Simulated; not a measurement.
A junction of GaAs and BeTe (zinc blende or diamond type) with the (110) plane, the lattice of BeTe, plain interfaces has a valence offset of -0.48 eV and a conduction offset of +1.11 eV (BeTe less GaAs; cell of 7/7 layers).

Plane-wave PAW runs of the program at 420 eV without spin–orbit coupling: superlattices relaxed at PBE give the line-up of the potential, and HSE06 the edges of the strained bulks, on coarser meshes and at the points of PBE's edges. Conduction edges are the lowest valleys, and lattices are PBE's, which mostly lie over measured ones. Materials are held in the type named, stable or not, and perovskites are cubic and untilted by symmetry.

The pair is picked from cases where an offset moves by 0.05 eV or more; larger jumps than 0.2 eV per 1 % of strain, or 0.6 eV, are left out as doubtful line-ups.

**Question.** How do they change on going to the lattice of GaAs, all else kept?

**Answer.** The valence offset moves by +0.13 eV to -0.35 eV, and the conduction offset moves by +0.18 eV to +1.29 eV.
